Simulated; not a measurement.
Antifluorite Na2S

These are Hartree–Fock (PAW) values and carry that method's errors.

Numerical settings: plane-wave cutoff 520 eV, 8×8×8 k mesh, scalar-relativistic PAW data made under PBE.

Cell (relaxed at this level):

```
CELL_PARAMETERS angstrom
      0.00000     3.31828     3.31828
      3.31828     0.00000     3.31828
      3.31828     3.31828     0.00000
ATOMIC_POSITIONS crystal
  Na 0.25000 0.25000 0.25000
  Na 0.75000 0.75000 0.75000
  S  0.00000 0.00000 0.00000
```

```
Quantity                                         Result
---------------------------------------------  --------
elastic constant C11                           56.3 GPa
elastic constant C12                           14.1 GPa
elastic constant C44                           19.2 GPa
Voigt–Reuss–Hill bulk modulus                  28.2 GPa
Voigt–Reuss–Hill shear modulus (Hill average)  19.9 GPa
Young modulus                                  48.4 GPa
Poisson ratio                                     0.214
```

Elastic constants are with the ions relaxed.

Computed values are for the static lattice.

The program is a code for electronic structure.
